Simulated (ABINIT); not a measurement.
Short convergence ladders for Pd (Fm-3m, 1 atom in the cell)

```yaml
crystal:
  lattice:
    - [0.00000, 1.95084, 1.95084]
    - [1.95084, 0.00000, 1.95084]
    - [1.95084, 1.95084, 0.00000]
  atoms:
    - { symbol: Pd, position: [0.00000, 0.00000, 0.00000] }
```

Base method: PBE, PAW (JTH v2.0 PBE PAW) (plane waves; ABINIT).

Base settings: pseudos = [Pd.GGA_PBE-JTH.xml]; ecut = 24 Ha; pawecutdg = 48 Ha; pawxcdev = 0; occopt = 3; tsmear = 0.1 eV; ngkpt = 8 8 8; nshiftk = 1; shiftk = 0 0 0; potentials = JTH v2.0 PBE PAW.

The count of work is k-points × plane waves × bands × iterations; it is no time. Core times come from one kind of shared machine, to one figure; runs under 30 s give none.

**The k-point mesh**

Only quantities that move along the ladder and can be compared are tabulated.

| ngkpt | free energy less the last step's (meV/atom) | pressure (GPa) | count of work / last | core time / last (rough) |
|---|---|---|---|---|
| 2 2 2 | 3201.86 | 64.04 | 0.0085 | – |
| 3 3 3 | 787.66 | 17.80 | 0.028 | – |
| 4 4 4 | -156.38 | 5.25 | 0.037 | – |
| 6 6 6 | -4.68 | 4.53 | 0.11 | – |
| 8 8 8 | 26.02 | 6.26 | 0.22 | 0.3 |
| 9 9 9 | -2.17 | 5.42 | 0.31 | 0.5 |
| 11 11 11 | 14.02 | 6.00 | 0.39 | 0.6 |
| 15 15 15 | 0.00 | 5.54 | 1.0 | 1 |

Coarsest ngkpt that holds the pressure within 0.2 GPa: not settled: the last two steps still differ by 0.47 GPa, over half the tolerance, so the ladder does not show it.

Coarsest ngkpt that holds the free energy within 2 meV/atom: not settled: the last two steps still differ by 14 meV/atom, over half the tolerance, so the ladder does not show it.

**The k-point mesh at a smearing width of 0.3 eV**

In this ladder: tsmear = 0.3 eV.

Only quantities that move along the ladder and can be compared are tabulated.

```tsv
ngkpt	free energy less the last step's (meV/atom)	pressure (GPa)	count of work / last	core time / last (rough)
5 5 5	112.57	9.60	0.045	–
7 7 7	-5.25	7.07	0.075	–
11 11 11	1.18	7.38	0.28	0.6
16 16 16	0.16	7.30	0.76	1
19 19 19	0.00	7.28	1.0	1
```

Coarsest ngkpt that holds the free energy within 0.5 meV/atom of the last step, with all finer ones: 16 16 16; the step before is off by 1.2 meV/atom.

Coarsest ngkpt that holds the pressure within 1 GPa of the last step, with all finer ones: 7 7 7, at 0.075 of the last step's count of work; the step before is off by 2.3 GPa.

**The number of bands**

The mesh stays at the base's, so the ladder's end is converged at best in this setting alone.

Only quantities that move along the ladder and can be compared are tabulated.

| nband | free energy less the last step's (meV/atom) | pressure (GPa) | count of work / last | core time / last (rough) |
|---|---|---|---|---|
| 9 | 335.06 | 11.59 | 0.48 | 0.7 |
| 10 | 0.00 | 6.26 | 0.24 | – |
| 11 | 0.00 | 6.25 | 0.34 | 0.5 |
| 13 | 0.00 | 6.26 | 0.35 | 0.5 |
| 19 | 0.00 | 6.26 | 0.59 | 0.5 |
| 41 | 0.00 | 6.26 | 1.0 | 1 |

Coarsest nband that holds the pressure within 0.1 GPa of the last step, with all finer ones: 10, at 0.24 of the last step's count of work; the step before is off by 5.3 GPa.

Coarsest nband that holds the free energy within 2 meV/atom of the last step, with all finer ones: 10, at 0.24 of the last step's count of work; the step before is off by 340 meV/atom.

On the base run: the starting cell has typed, rounded lattice constants, without a prior relaxation at this level. Its lattice was rescaled by up to half a per cent. Spin polarisation is off. In the base run, with a pressure of about 6 GPa the cell is away from its equilibrium volume at this level.
